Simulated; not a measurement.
A self-consistent single point of CoPdO2 (R-3m, 4 atoms in the cell) with the unnamed code

Level of theory: PBE+U, harder PAW files (source: dft) (plane waves; the unnamed code).

Input as run:

Unnamed-code input:
```yaml
# CoPdO2
crystal:
  lattice:
    - [1.45588600, 0.84055600, 6.05845600]
    - [-1.45588600, 0.84055600, 6.05845600]
    - [0.00000000, -1.68111200, 6.05845600]
  atoms:
    - { symbol: Co, position: [0.50000000, 0.50000000, 0.50000000], spin: 3.0 }
    - { symbol: Pd, position: [0.00000000, 0.00000000, 0.00000000] }
    - { symbol: O, position: [0.88752600, 0.88752600, 0.88752600] }
    - { symbol: O, position: [0.11247400, 0.11247400, 0.11247400] }
kpoints:
  mp_grid: { grid: [7, 7, 7] }
hamiltonian:
  xc: pbe
  pseudopotentials: { kind: paw, source: dft }
  hubbard: { sites: [{ species: Co, l: d, u_eff: 3.32 }] }
magnetization:
  spin_polarized: true
scf:
  occupations: { method: methfessel_paxton, width: 0.0073 Ry }
output:
  forces: true
  eigenvalues: true
  stress: true
```

The program printed (abridged):

```
WARN basis.ecutwfc = 930 eV, the default
WARN dft: RAYON_NUM_THREADS=1 ignored (pool sized by the plan → 1); use --threads N
basis.fft_grid_basis auto: the FFT boxes are laid along the combinations [[1, 0, -1], [0, 1, -1], [0, 0, 1]] of the cell's own vectors, 2.912, 2.912 and 6.287 …
Co: projections on atomic orbitals take those of the free atom [Ne] 3s2 3p6 3d7 4s2, of charge +0.00 (hamiltonian.pseudopotentials.projection_atoms) …
Pd: projections on atomic orbitals take those of the free atom [Ar 3d10] 4s2 4p6 4d10, of charge +0.00 (hamiltonian.pseudopotentials.projection_atoms) …
O: projections on atomic orbitals take those of the free atom [He] 2s2 2p4, of charge +0.00 (hamiltonian.pseudopotentials.projection_atoms) …
Pseudopotentials: kind: paw
Pseudopotential: Co, paw, valence charge 17
Pseudopotential: Pd, paw, valence charge 18
Pseudopotential: O, paw, valence charge 6
Crystal: 4 atoms, lattice volume = 44.484 Å³
Basis set: ecut = 930 eV, 2875 PW (Γ), FFT grids on a1−a3, a2−a3, a3, exchange–correlation on 72×72×144 points (8 copies of the dense FFT grid, shifted against one another)
Bands: 30, of which v1, the nominal top of the filled ones, is band 24 counted from 1 (23 counted from 0)
Symmetry: 12 space group operations
Space group: R-3m (ITA 166), of the structure as read, at distance tolerance 3.5e-5 Å
Magnetic group: BNS 166.97 (UNI 1327), of the structure as read, at distance tolerance 3.5e-5 Å
k-points: 44 of 343
Initial density: superposition of atomic densities (chi_scale 0.1, normalization cell, long waves kept (reshape's long-wave potential 0.29 eV rms))
Starting moments: Σ|m| = 3 μB on 1 of 4 sites
Initial wavefunctions: pseudopotential atomic-orbital guess
Eigensolver: davidson
Functional: x = pbe(κ = 0.804, μ = 0.2195149727645171), c = pbe(β = 0.06672455060314922)
SCF iter   1: F=—  HF=-13239.638930 eV  |F-HF|=—  |Δ(HF+E_count)|=         —  Δρ=3.74e-1 (↑1.61e-1 ↓3.74e-1)  dr2=2.08e2  dr2_m=8.59e0  M=0.306 μB ∫|m|=0.645 μB  β_m=0.30  ethr=3.10e-3  ⟨swp⟩=5.1  Hψ=9127  notcnv=0
all-band conjugate gradients solve this SCF's bands
preconditioner: auto → Kerker (q_TF=auto, 2.753 Å⁻¹)
spin=Collinear: Kerker preconditioning applied to the charge; magnetization (m = ρ↑ − ρ↓) channel mixes plain (no charge-response kernel on spin).
SCF iter   2: F=—  HF=-13237.244677 eV  |F-HF|=—  |Δ(HF+E_count)|=    2.39e0  Δρ=2.34e-1 (↑1.24e-1 ↓2.34e-1)  dr2=6.00e1  dr2_m=1.90e0  M=3.451 μB ∫|m|=3.464 μB  β_m=1.00  ethr=3.10e-3  ⟨swp⟩=3.6  Hψ=6633  notcnv=0  defer=121
SCF iter   3: F=—  HF=-13230.694862 eV  |F-HF|=—  |Δ(HF+E_count)|=    6.55e0  Δρ=6.32e-2 (↑6.32e-2 ↓6.26e-2)  dr2=8.17e0  dr2_m=7.12e-2  M=3.207 μB ∫|m|=3.269 μB  β_m=0.30  ethr=3.10e-3  ⟨swp⟩=3.0  Hψ=6186  notcnv=0  defer=115
   [... lines left out ...]
SCF iter  36: F=—  HF=-13231.958384 eV  |F-HF|=—  |Δ(HF+E_count)|=   1.62e-7  S|Δr|=    0.00e0  Δρ=4.09e-6 (↑3.81e-6 ↓4.09e-6)  dr2=2.67e-9  dr2_m=5.53e-9  M=0.230 μB ∫|m|=0.245 μB  β_m=0.99  ethr=1.52e-11  ⟨swp⟩=4.3  Hψ=8709  notcnv=0
SCF iter  37: F=—  HF=-13231.958384 eV  |F-HF|=—  |Δ(HF+E_count)|=   2.14e-8  S|Δr|=    0.00e0  Δρ=2.98e-6 (↑2.98e-6 ↓1.53e-6)  dr2=4.85e-9  dr2_m=1.30e-9  M=0.230 μB ∫|m|=0.245 μB  β_m=0.99  ethr=5.67e-12  ⟨swp⟩=3.2  Hψ=7495  notcnv=0
SCF iter  38: F=—  HF=-13231.958384 eV  |F-HF|=—  |Δ(HF+E_count)|=   4.70e-9  S|Δr|=    0.00e0  Δρ=1.30e-6 (↑1.30e-6 ↓1.17e-6)  dr2=1.41e-10  dr2_m=5.97e-10  M=0.230 μB ∫|m|=0.245 μB  β_m=1.00  ethr=5.67e-12  ⟨swp⟩=3.1  Hψ=7182  notcnv=0
SCF iter  39: F=-13231.958384 eV  HF=-13231.958384 eV  |F-HF|=9.09e-12  |Δ(HF+E_count)|=  5.20e-10  S|Δr|=    0.00e0  Δρ=2.15e-7 (↑1.65e-7 ↓2.15e-7)  dr2=2.79e-11  dr2_m=8.28e-12  M=0.230 μB ∫|m|=0.245 μB  ethr=1.00e-12  ⟨swp⟩=2.0  Hψ=5069  notcnv=0
SCF 1 converged in 39 iterations: F = -13231.958384 eV  dr2 = 2.79e-11
Crystal: 4 atoms, lattice volume = 44.484 Å³
Initial density: read from a saved state, or passed on in memory by an earlier SCF of this step, an earlier step, the calling program or the single point that …
Starting moments: Σ|m| = 3 μB on 1 of 4 sites; this step starts from the density that it was given
Initial wavefunctions: those read from a saved state, or passed on in memory by an earlier step or the calling program
iter 1 solved again at ethr=9.40e-7 eV; its pass at ethr=3.10e-3 eV (dr2=4.42e-4 eV) is discarded
SCF iter   1: F=—  HF=-13231.984859 eV  |F-HF|=—  |Δ(HF+E_count)|=         —  Δρ=3.62e-3 (↑3.62e-3 ↓3.52e-3)  dr2=4.42e-4  dr2_m=5.11e-3  M=0.127 μB ∫|m|=0.155 μB  β_m=0.30  ethr=9.40e-7  ⟨swp⟩=1.0  Hψ=9094  notcnv=0
preconditioner: auto → Kerker (q_TF=auto, 2.753 Å⁻¹)
spin=Collinear: Kerker preconditioning applied to the charge; magnetization (m = ρ↑ − ρ↓) channel mixes plain (no charge-response kernel on spin).
SCF iter   2: F=—  HF=-13231.985784 eV  |F-HF|=—  |Δ(HF+E_count)|=   9.25e-4  Δρ=3.03e-3 (↑3.02e-3 ↓3.03e-3)  dr2=1.13e-4  dr2_m=3.70e-3  M=0.114 μB ∫|m|=0.141 μB  β_m=0.49  ethr=9.40e-7  ⟨swp⟩=1.1  Hψ=2649  notcnv=0
SCF iter   3: F=—  HF=-13231.988406 eV  |F-HF|=—  |Δ(HF+E_count)|=   2.62e-3  Δρ=2.10e-3 (↑2.07e-3 ↓2.10e-3)  dr2=3.59e-3  dr2_m=8.76e-4  M=0.068 μB ∫|m|=0.092 μB  β_m=0.49  ethr=2.40e-7  ⟨swp⟩=2.1  Hψ=4766  notcnv=0
SCF iter   4: F=—  HF=-13231.988720 eV  |F-HF|=—  |Δ(HF+E_count)|=   3.15e-4  Δρ=8.32e-4 (↑8.32e-4 ↓4.57e-4)  dr2=1.06e-4  dr2_m=1.50e-4  M=0.031 μB ∫|m|=0.053 μB  β_m=0.65  ethr=2.40e-7  ⟨swp⟩=2.0  Hψ=4762  notcnv=0
SCF iter   5: F=—  HF=-13231.988891 eV  |F-HF|=—  |Δ(HF+E_count)|=   1.70e-4  Δρ=3.49e-4 (↑3.49e-4 ↓3.11e-4)  dr2=1.33e-5  dr2_m=4.28e-5  M=0.013 μB ∫|m|=0.032 μB  β_m=0.83  ethr=2.25e-7  ⟨swp⟩=2.0  Hψ=4611  notcnv=0
   [... lines left out ...]
iter 6 did not close the SCF: its close was put off for a magnetic moment that had not settled (scf_convergence_deferred on its scf_iter line)
iter 7 did not close the SCF: its close was put off for a magnetic moment that had not settled (scf_convergence_deferred on its scf_iter line)
iter 8 did not close the SCF: its close was put off for a magnetic moment that had not settled (scf_convergence_deferred on its scf_iter line)
iter 9 did not close the SCF: its close was put off for a magnetic moment that had not settled (scf_convergence_deferred on its scf_iter line)
Crystal: 4 atoms, lattice volume = 44.484 Å³
preconditioner: auto → Kerker (q_TF=auto, 2.753 Å⁻¹)
spin=Collinear: Kerker preconditioning applied to the charge; magnetization (m = ρ↑ − ρ↓) channel mixes plain (no charge-response kernel on spin).
iter 7 did not close the SCF: its close was put off for a magnetic moment that had not settled (scf_convergence_deferred on its scf_iter line)
iter 10 did not close the SCF: its close was put off for a magnetic moment that had not settled (scf_convergence_deferred on its scf_iter line)
iter 11 did not close the SCF: its close was put off for a magnetic moment that had not settled (scf_convergence_deferred on its scf_iter line)
   [... lines left out ...]
       -7.742035       0.000000      -0.000000
        0.000000      -7.742035       0.000000
       -0.000000      -0.000000     -11.491408
  P = ⅓ Tr σ = -8.9918 GPa (-89.918 kbar)
  The stress holds the Pulay correction. Without it, at fixed plane waves, as pw.x and ABINIT print it: P = -9.0059 GPa
--- Band table (eV; the first three rows and the last of 88) ---
  k-point 0 ↑: bands = ["-82.3074", "-71.4095", "-45.5922", "-45.5922", "-45.5295", "-37.4812", "-36.8604", "-36.8604", "-7.1276", "-5.4523", "4.9721", "7.5481", "7.5481", "8.2351", "9.5855", "10.2179", "10.2179", "10.5756", "10.5756", "10.6399", [...]
  k-point 1 ↑: bands = ["-82.3065", "-71.4065", "-45.6019", "-45.5945", "-45.5281", "-37.4775", "-36.8916", "-36.8682", "-6.9244", "-5.4334", "5.2296", "7.0618", "7.7003", "8.4998", "9.3962", "9.6745", "9.9627", "10.4059", "10.6717", "10.8111", [...]
  k-point 2 ↑: bands = ["-82.3045", "-71.3996", "-45.6237", "-45.5997", "-45.5248", "-37.4693", "-36.9615", "-36.8858", "-6.4164", "-5.4133", "5.8210", "6.3970", "7.7302", "8.0503", "9.0677", "9.1291", "9.5729", "10.5363", "10.7444", "10.7658", [...]
  k-point 43 ↓: bands = ["-82.2554", "-71.2605", "-45.5671", "-45.5597", "-45.4477", "-37.2997", "-36.7567", "-36.7332", "-6.7826", "-5.6257", "6.2425", "6.8092", "7.8209", "8.3721", "8.9187", "9.2029", "9.4634", "10.4929", "10.6261", "10.6768", [...]
Occupation matrices written to occupation_matrices
```

The run converged, with 127 iterations in all over 8 SCF loops.

The starting cell comes from a database of computed structures (which also holds hypothetical and non-ambient phases and stackings), without a prior relaxation at this level. Its lattice was rescaled by a random factor within 2.5 % of one. The moments shrank to a small part of their start, a low-spin state that need not be the lowest. The program warned that a starting moment was not kept. With a pressure of about -9 GPa the cell is away from its equilibrium volume at this level. The unnamed code's pressure includes its estimate of the finite-basis (Pulay) stress.

These are the values that this program gave, and no reference: magnets with a U can end in a higher state.

Cost on one core of a shared machine: roughly 20 min.
